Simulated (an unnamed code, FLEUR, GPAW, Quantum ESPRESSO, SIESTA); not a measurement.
# a (001) slab of Y (cut from a parent of space group no. 194; 4 atoms in the cell) computed with different codes at matched settings

Self-consistent single point.

```yaml
crystal:
  lattice:
    - [3.63752, 0.00000, 0.00000]
    - [-1.81876, 3.15018, 0.00000]
    - [0.00000, 0.00000, 24.73850]
  atoms:
    - { symbol: Y, position: [0.00000, 0.00000, 0.67662] }
    - { symbol: Y, position: [0.00000, 0.00000, 0.44113] }
    - { symbol: Y, position: [0.33333, 0.66667, 0.32338] }
    - { symbol: Y, position: [0.66667, 0.33333, 0.55887] }
```

Shared settings, as the unnamed code writes them: kpoints.mp_grid.grid = 4 4 1; scf.occupations.method = gaussian; scf.occupations.width = 0.2 eV. Potentials and cutoffs stand in the table. The 4 × 4 × 1 mesh is too coarse for converged forces in this metal: on 10 × 10 × 1, the largest force is 0.257 eV/Å in the unnamed code and 0.256 eV/Å in Quantum ESPRESSO. The values below compare the codes at the same coarse mesh.

| code | model | largest force (eV/Å) | cutoff |
|---|---|---|---|
| GPAW | PBE, GPAW PAW datasets PBE (gpaw-data 1.0.1) | 0.289 | 600 eV |
| SIESTA | GGA PBE, numerical atomic orbitals DZP, PseudoDojo PBE standard norm-conserving potentials (rewritten from UPF to PSML) | 0.290 | grid 400 Ry |
| unnamed code | PBE, PAW files | 0.288 | 420 eV |
| FLEUR | PBE, all-electron FLAPW (FLEUR, film geometry), scalar-relativistic valence | 0.311 | Kmax 3.8 1/bohr |
| Quantum ESPRESSO | PBE, PseudoDojo standard norm-conserving (PBE) pseudopotentials | 0.287 | 75 Ry |

Size of the force on each atom (eV/Å): Sizes of forces hide their directions.

```
code                 Y1     Y2     Y3     Y4
----------------  -----  -----  -----  -----
GPAW              0.265  0.238  0.214  0.289
SIESTA            0.270  0.238  0.217  0.290
unnamed           0.264  0.238  0.215  0.288
FLEUR             0.311  0.235  0.262  0.285
Quantum ESPRESSO  0.263  0.238  0.213  0.287
```

On the unnamed code's run: the two faces of this cut differ, and no dipole correction was used.

The spread over the programs that give each value: largest force within 0.024 eV/Å.

SIESTA uses small atom-centred bases, whose incompleteness enters pressures, forces and empty levels differently from a plane-wave cutoff. FLEUR treats all electrons, but the usual bases taken here (sphere radii, linearisation, local orbitals, empty states) were not tested for convergence, so the values are no reference for the others.

The starting cell was generated: these elements placed on a structure prototype, without a prior relaxation; its layers are stacked ABAC (double hcp), not ABAB as in yttrium's usual hcp phase, which has the same space group. The slab is cut from that crystal, and its faces are unrelaxed. Its lattice was rescaled in the plane by a random factor within 2.5 % of one.

Left out of this page: ABINIT (with a known weakness of the program); CP2K (on another mesh).

Keys are those of the unnamed code.
